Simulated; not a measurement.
BeSe under load (space group Imm2), r2SCAN with spin-orbit coupling, rigid bands. Condition of this run: uniaxial stress along [110] of -1 GPa (compression positive) (the target of the relaxation). Band gap 2.94 eV, N_c = 8.72e18 cm⁻³ and N_v = 1.39e19 cm⁻³ at 300 K, conductivity masses along y (a = (0.01, 2.59, 2.57) Å; b = (2.59, 0.01, 2.57) Å; c = (2.60, 2.60, 0.00) Å) of 0.303 mₑ (electrons) and 0.601 mₑ (holes). Take k_BT = 0.02585 eV.

Q: A film of it is 5 nm thick, with its normal along the direction named. Estimate the confinement energies in an infinite well.

A: ħ²π²/(2m t²) = 0.376 eV·nm²/(m/mₑ × t²) gives 49.6 meV for electrons and 25.0 meV for holes, so the gap would widen to about 3.01 eV. Finite barriers and nonparabolic bands lower this, and this average mass is not that of any one valley or band. Where several share the edge, the heaviest mass along the normal sets the lowest level; where the load splits them, the splitting counts too.

Q: Find the intrinsic carrier density and the intrinsic Fermi level.

A: n_i = √(N_c N_v) exp(−E_g/2k_BT) = 1.10e19 × exp(−56.86) = 2.2e-6 cm⁻³. The level lies (k_BT/2) ln(N_v/N_c) = 6 meV from mid-gap (positive towards the conduction band). Each 0.1 eV added to the gap lowers n_i by a factor of 6.9.

Q: What thermal injection velocity √(2k_BT/πm) limits a ballistic channel along the direction named?

A: 9.77e6 cm/s for electrons and 6.94e6 cm/s for holes, a ratio of √(m_h/m_e) = 1.41, for dilute carriers.

Rigid bands with the computed gap; masses take one relaxation time for all states.
